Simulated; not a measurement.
Consider ZrS₂ in the CdI2 type structure (space group P-3m1, No. 164; layered, stacked along the Cartesian z axis).

```
ZrS2
1.0
    3.63482     0.00000     0.00000
   -1.81741     3.14785     0.00000
    0.00000     0.00000     5.71960
Zr S
1 2
Cartesian
  0.00000   0.00000   0.00000
  0.00000   2.09857   1.46044
  1.81741   1.04928   4.25916
```

Cartesian axes are those of the cell as printed.

Method: PBE-D3(BJ), no spin-orbit coupling.

The change: uniaxial strain ε_zz = −3.00 %, all other strain components held at zero; the atoms relax in the strained cell.

Predict the stress tensor and what it implies for the stiffness.

Stress of the strained cell less that of the base (GPa, compression positive):
```
   0.38    0.00    0.00
   0.00    0.38    0.00
   0.00    0.00    1.75
```

Then −Δσ_ii/ε with ε = -0.0300 gives secant stiffness values (nonlinear terms included at this strain): C33 ≈ 58 GPa, C13 ≈ 13 GPa and C23 ≈ 13 GPa.

No phonon test of stability was made.
